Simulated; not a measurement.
The parent structure is ZrSiO4 (space group I4_1/amd, No. 141; a = 6.6163 Å, c = 5.9767 Å). Axes: x, y, z lie along a, b, c of the conventional cell.

Computed with plane-wave PAW DFT at the PBEsol level (unnamed code 420 eV), scalar-relativistic without spin-orbit coupling.

Perturbation: uniaxial strain ε_yy = −0.50 %, all other strain components held at zero, atoms relaxed at fixed cell.

### Question
Predict the stress tensor and what it implies for the stiffness.

### Answer
Stress of the strained cell less that of the base (GPa, compression positive):
```
   0.34    0.00    0.00
   0.00    2.07    0.00
   0.00    0.00    0.76
```

Then −Δσ_ii/ε with ε = -0.0050 gives relaxed-ion elastic constants: C22 ≈ 413 GPa, C12 ≈ 69 GPa and C23 ≈ 153 GPa.

Stability against distortions was not tested.
